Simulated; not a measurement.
**CdSe under a change: Cd interstitial (started 2.53 Å from the nearest host atom), symmetric start**

The reference is a 16-atom supercell of CdSe in the zinc blende structure (space group F-43m, No. 216; a = 6.1964 Å) at its relaxed geometry.

Modification: a neutral Cd interstitial (started 2.53 Å from the nearest host atom), symmetric start, atoms relaxed at fixed cell.

Level of theory: PBE/PAW, scalar-relativistic without spin-orbit coupling, earlier PAW set. Γ-centred 4×4×4 mesh, Fermi–Dirac width 0.01 eV.

| quantity | base | changed | shift |
|---|---|---|---|
| final site of the added atom | – | tetrahedral site with four Cd as nearest neighbours; 6 Se further out at 3.02–3.33 Å | – |

Final structure:

```yaml
crystal:
  lattice:
    - [0.00000, 6.19645, 6.19645]
    - [6.19645, 0.00000, 6.19645]
    - [6.19645, 6.19645, 0.00000]
  atoms:
    - { symbol: Se, position: [0.37932, 0.37356, 0.37356] }
    - { symbol: Se, position: [0.37218, 0.38874, 0.86954] }
    - { symbol: Se, position: [0.37218, 0.86954, 0.38874] }
    - { symbol: Se, position: [0.37218, 0.86954, 0.86954] }
    - { symbol: Se, position: [0.87001, 0.38084, 0.38084] }
    - { symbol: Se, position: [0.87001, 0.38084, 0.86830] }
    - { symbol: Se, position: [0.87001, 0.86830, 0.38084] }
    - { symbol: Se, position: [0.84401, 0.88533, 0.88533] }
    - { symbol: Cd, position: [0.99376, 0.99059, 0.99059] }
    - { symbol: Cd, position: [0.99376, 0.99059, 0.52507] }
    - { symbol: Cd, position: [0.99376, 0.52507, 0.99059] }
    - { symbol: Cd, position: [0.00643, 0.49786, 0.49786] }
    - { symbol: Cd, position: [0.47546, 0.00818, 0.00818] }
    - { symbol: Cd, position: [0.50024, 0.99925, 0.50025] }
    - { symbol: Cd, position: [0.50024, 0.50025, 0.99925] }
    - { symbol: Cd, position: [0.50024, 0.50025, 0.50025] }
    - { symbol: Cd, position: [0.08619, 0.13794, 0.13794] }
```

Cost of the whole job for the changed cell (relaxation, final SCF and bands): around 14 core-minutes (rough).

The cell is small, so the values are those of an ordered compound at a high defect concentration; dilute-limit values will differ. The defect started on the symmetric site and kept its symmetry, so it may sit on a saddle. Starting moments died away, wholly or in part, for Cd interstitial (started 2.53 Å from the nearest host atom); another magnetic solution may exist. The defect cell is spin-polarised and ends with 0.0 μB.
